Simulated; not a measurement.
# GaNi in the CsCl type structure (space group Pm-3m, No. 221; non-magnetic)

```
GaNi
1.0
    2.87308     0.00000     0.00000
    0.00000     2.87308     0.00000
    0.00000     0.00000     2.87308
Ga Ni
1 1
Cartesian
  0.00000   0.00000   0.00000
  1.43654   1.43654   1.43654
```

All numbers come from PBEsol/PAW, scalar-relativistic without spin-orbit coupling. Γ-centred 16×16×16 mesh, Fermi–Dirac width 0.05 eV.

```yaml
volume_per_atom: 11.86 Å³
density: 8.99 g/cm³
band_gap: zero
total_energy: -4774.500 eV/atom (σ→0; compares only within this code and set-up)
```

Stability against distortions was not tested. Seeded moments were not kept for the base. All final runs are without spin polarisation.
